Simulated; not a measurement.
Consider the energy of the reaction as written. Reaction: 6 Ga (Cmce) + 14 Sb (R-3m) → cell A. A negative value means that the right-hand side lies lower.

Cell A: a periodic stack of GaSb (zinc blende, F-43m, six Ga–Sb bilayers) and a slab of eight further Sb layers, with two GaSb/Sb interfaces parallel to (111), composition Ga6Sb14, 16.3 Å² in cross-section and 35.9 Å long, its in-plane vectors held at those of GaSb; spin state with PBE: run without spin, k-point mesh 8×8×1.
```
CELL_PARAMETERS angstrom
      4.33410     0.00000     0.00081
     -2.16705     3.75344     0.00000
      2.17390     1.25510    35.85649
ATOMIC_POSITIONS crystal
  Ga 0.00337 0.00168 0.99581
  Sb 0.32052 0.66026 0.01988
  Ga 0.27078 0.63539 0.09438
  Sb 0.58771 0.29385 0.11878
  Ga 0.53836 0.26918 0.19311
  Sb 0.85525 0.92763 0.21756
  Ga 0.80579 0.90289 0.29185
  Sb 0.12270 0.56135 0.31632
  Ga 0.07327 0.53663 0.39063
  Sb 0.39013 0.19506 0.41512
  Ga 0.34055 0.17028 0.48925
  Sb 0.65494 0.82747 0.51717
  Sb 0.94849 0.47424 0.57770
  Sb 0.25229 0.12615 0.62106
  Sb 0.54783 0.77391 0.67848
  Sb 0.85138 0.42569 0.72202
  Sb 0.14740 0.07370 0.77885
  Sb 0.45094 0.72547 0.82230
  Sb 0.74649 0.37324 0.87928
  Sb 0.05147 0.02574 0.92095
```

Reference: Ga (Cmce), 4 atoms in the cell, k-point mesh 16×16×14 on the run's own vectors. Conventional cell: a = 4.512 Å, b = 7.630 Å, c = 4.507 Å, α = β = γ = 90.00°.

Reference: Sb (R-3m), 2 atoms in the cell, k-point mesh 10×10×10 on the run's own vectors. Conventional cell: a = 4.3241 Å, b = 4.3241 Å, c = 11.0498 Å, α = 90.00°, β = 90.00°, γ = 120.00°.

Plane-wave PAW calculations with the program, its default PAW set, cutoff 420 eV, 500 eV for r2SCAN. The structures are at rest with PBE+D3(BJ), within the held lattices; other levels are single points on them. HSE06 runs on coarser k-point meshes, mended by the PBE difference between the two meshes. Some cells are metallic or hold partly filled levels, where a hybrid on a coarse mesh is less sure. Neutral cells; Fermi-Dirac smearing of at most 0.10 eV in the solids, energies taken to zero width. The lattices are those relaxed with PBE+D3(BJ), so at other levels the solids can be strained, which adds to the spread. Larger cells are relaxed from a start prepared with the learned potential CHGNet till forces fall under 0.03 eV/Å, which some starts already meet. A dispersion term (D3(BJ), or D4 for r2SCAN) was computed beside these levels and is taken off wherever the name lacks it. Static lattices, no vibrational contributions. Cells are local rest points, mostly with their start's symmetry. The runs are scalar-relativistic, without spin-orbit coupling. No correction for cell size. Cell A has symmetry R3m within 0.02 Å and got no random move, so less symmetric positions, which may lie lower, weren't tried.

Q: Predict the value from r2SCAN+D4.

A: -1.84 eV, for 6 Ga (Cmce) + 14 Sb (R-3m) → cell A.

Q: What do the other levels give, and how wide is the spread?

A: 
| Functional | value (eV) | less r2SCAN+D4 |
|---|---|---|
| PBE | -1.33 | 0.51 |
| PBE+D3(BJ) | -0.63 | 1.21 |
| r2SCAN | -2.10 | -0.26 |
| HSE06 | -2.23 | -0.39 |

The levels shown span 1.60 eV, from HSE06 (-2.23) to PBE+D3(BJ) (-0.63).
